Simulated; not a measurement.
Given:

```
CELL_PARAMETERS angstrom
      0.18490     3.20310     3.20310
      3.20310     0.18490     3.20310
      3.20310     3.20310     0.18490
ATOMIC_POSITIONS crystal
  Ga 0.00320 0.00320 0.00320
  Sb 0.24680 0.24680 0.24680
```

Level of theory: r2SCAN with spin-orbit coupling, rigid bands (plane waves, PAW). Condition of this run: uniaxial stress along [111] of -6.3 GPa (compression positive) (the target of the relaxation). How the cell was made: cell and atoms relaxed with PBEsol, then loaded as said.

Task: Is this a good metal at this level?

Result: No. No gap is resolved, and few carriers conduct, as in a semimetal or a zero-gap semiconductor. N(E_F) = 0.038 states/eV a cell at 300 K and the Drude plasma energy along each Cartesian axis is 0.51 eV, far below that of a simple or noble metal. Both figures are rough: they come from a 12×12×12 k-mesh, and taking only every second point of it leaves a gap.
